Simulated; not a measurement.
Consider this model of amorphous Si72.

```
CELL_PARAMETERS angstrom
     11.28568     0.00000     0.00000
      0.00000    11.28568     0.00000
      0.00000     0.00000    11.28568
ATOMIC_POSITIONS crystal
  Si 0.75848 0.99166 0.35840
  Si 0.49394 0.16072 0.85758
  Si 0.16409 0.30222 0.60347
  Si 0.02837 0.70875 0.78369
  Si 0.57685 0.36413 0.91818
  Si 0.58194 0.97235 0.87879
  Si 0.87681 0.62527 0.24457
  Si 0.53218 0.18020 0.17861
  Si 0.09885 0.76462 0.05945
  Si 0.06611 0.33173 0.87918
  Si 0.52855 0.83851 0.21240
  Si 0.94512 0.80090 0.61392
  Si 0.82025 0.32170 0.50170
  Si 0.37661 0.16267 0.02812
  Si 0.66796 0.33206 0.11597
  Si 0.09291 0.22502 0.41634
  Si 0.34056 0.39980 0.64167
  Si 0.64329 0.42792 0.51706
  Si 0.75978 0.92948 0.00827
  Si 0.02667 0.09190 0.10502
  Si 0.37761 0.47595 0.87741
  Si 0.26579 0.88152 0.42802
  Si 0.46065 0.35812 0.47782
  Si 0.36231 0.08198 0.70779
  Si 0.37111 0.71252 0.49060
  Si 0.32388 0.51357 0.46021
  Si 0.86511 0.60835 0.88973
  Si 0.24055 0.20896 0.27529
  Si 0.05285 0.07317 0.55425
  Si 0.21541 0.59562 0.77829
  Si 0.76361 0.42888 0.83276
  Si 0.68235 0.54347 0.68263
  Si 0.69207 0.53102 0.20727
  Si 0.82738 0.96052 0.68429
  Si 0.59086 0.67385 0.09704
  Si 0.26114 0.69432 0.16331
  Si 0.87515 0.25778 0.13485
  Si 0.40325 0.63527 0.01760
  Si 0.05565 0.06399 0.89315
  Si 0.67559 0.59643 0.40432
  Si 0.65117 0.00363 0.17735
  Si 0.19729 0.37737 0.16138
  Si 0.88084 0.25153 0.80817
  Si 0.92832 0.32178 0.32639
  Si 0.30124 0.89771 0.78500
  Si 0.26583 0.33092 0.97137
  Si 0.88609 0.82953 0.31116
  Si 0.85185 0.05325 0.86797
  Si 0.87086 0.15658 0.61919
  Si 0.94039 0.48673 0.55916
  Si 0.44287 0.81149 0.90733
  Si 0.32271 0.88094 0.22759
  Si 0.59449 0.94310 0.49469
  Si 0.07848 0.45570 0.70974
  Si 0.23506 0.05225 0.13841
  Si 0.81408 0.64899 0.55507
  Si 0.05116 0.88563 0.44931
  Si 0.12011 0.86715 0.88157
  Si 0.55055 0.76200 0.40533
  Si 0.96770 0.05250 0.32749
  Si 0.00787 0.51404 0.36072
  Si 0.94859 0.89777 0.12387
  Si 0.20403 0.53639 0.29199
  Si 0.63371 0.89612 0.69032
  Si 0.40183 0.03403 0.50070
  Si 0.16110 0.13213 0.72378
  Si 0.01231 0.40042 0.06736
  Si 0.57788 0.70871 0.75906
  Si 0.97179 0.60418 0.06288
  Si 0.36168 0.72288 0.69626
  Si 0.70583 0.73553 0.93391
  Si 0.42577 0.19232 0.36275
```

Methods: PBE, scalar-relativistic without spin-orbit coupling; r2SCAN, scalar-relativistic without spin-orbit coupling. Neutral PBE cell, which sets geometry, pressure and energy: sampling: a 2×2×2 Γ-centred mesh; Fermi-Dirac width 0.05 eV; no spin polarisation.

A CHGNet melt-quench gave the starting glass, which DFT then relaxed. The hot cell started wider than the set density and was brought back towards it in steps. It is the lowest in DFT energy of 2 quenches. It is a model cell: composition and starting density were chosen by hand, and all elements were melted together. No dispersion term was used. A short ab initio anneal came between quench and relaxation. Its density started from a set value of 2.34 and ended at 2.34 g/cm³. The quench (nominally 58 K/ps over its main leg) was far faster than any real one, so the model tends to hold more defects than a real film. Values belong to this one cell and scatter from quench to quench. The volume was held where the preparation left it.

Q: Give the pressure, the energy against reference phases and the spacing of the highest filled and lowest empty levels.

A: 
```yaml
Pressure on a 2×2×2 Γ-centred mesh: 1.20 GPa
Largest force and stress component on that mesh (the relaxation ran on one k-point at (1/4, 1/4, 1/4)): 0.18 eV/Å and 2.0 GPa
Energy relative to silicon (lowest mix at this level among the phases computed, not always the ambient ones): 0.303 eV/atom
Gap on a 2×2×2 Γ-centred mesh (PBE): 0.10 eV
Gap at the zone centre (PBE): 0.16 eV
Gap at the zone centre (r2SCAN): 0.21 eV
Distance between the nearest levels spread over more than a fifth of the atoms or a third of the atoms of their main element (six at least) (PBE, zone centre): 0.16 eV
```

Q: At PBE and the zone centre, how localised are the states just below and above the Fermi level (participation number: the atoms over which a state spreads)?

A: The highest filled state is spread over 28.0 atoms' worth, largest on Si6, with weights by element (charge in smoothed Voronoi cells) Si 1.00. The lowest empty state is spread over 49.4 atoms' worth, largest on Si47, with weights by element (charge in smoothed Voronoi cells) Si 1.00.

So small a spacing is near the smearing width and the bands' dispersion over the mesh, so it is a value of this cell and mesh.

Neighbours within Si-Si 2.72 Å count as bonded.

A PBE run started with 1 μB on atoms that lack a bond or may hold spare charge lost its moments; other starts weren't tried.
